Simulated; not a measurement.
# A computed series for MgSe: response to strain

Consider MgSe in the rock salt structure (space group Fm-3m, No. 225; a = 5.472 Å).

Strains are applied to the cell and any free atomic positions relax.

Computed with DFT with r2SCAN, PAW potentials and a 500 eV plane-wave cutoff, spin-orbit coupling left out.

Candidates:
(a) isotropic strain −2.00 %
(b) isotropic strain −3.00 %
(c) isotropic strain −1.50 %

Notes on the quantities. energy relative to the base: free energy F.

Problem. Order them by energy relative to the base, lowest first.

Solution. (c) isotropic strain −1.50 % (+8.9 meV/atom), (a) isotropic strain −2.00 % (+16 meV/atom), (b) isotropic strain −3.00 % (+38 meV/atom)

Whether these cells are dynamically stable was not tested.
